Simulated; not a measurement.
For HgTe (P3₂21, No. 154; start mp-1071269; the cinnabar type, which HgTe takes under pressure, here relaxed at zero pressure; at ambient pressure HgTe is zincblende), PBE (PAW) gives:

lattice parameter a: 4.736 Å
c axis length: 10.403 Å

Task: What does PBE-D4 (plane waves, PAW) give for the same quantities?

Result: 
- lattice constant a: 4.521 Å (drops by 4.5 %)
- lattice parameter c: 10.246 Å (drops by 1.5 %)

Changes are worked out from the printed values.

Unless a cell is named, each level is at its own relaxed cell (PBE 33.67, PBE-D4 30.22 Å³/atom).

Levels without +SOC leave out spin–orbit coupling, which shifts energies and cells of such heavy elements.

Caveats: the relaxation could not lower the start's symmetry, so the cell can be a saddle point above a distorted one (PBE, PBE-D4). The program's density-functional and Hartree–Fock values are scalar-relativistic unless marked +SOC, with PAW data made under PBE.
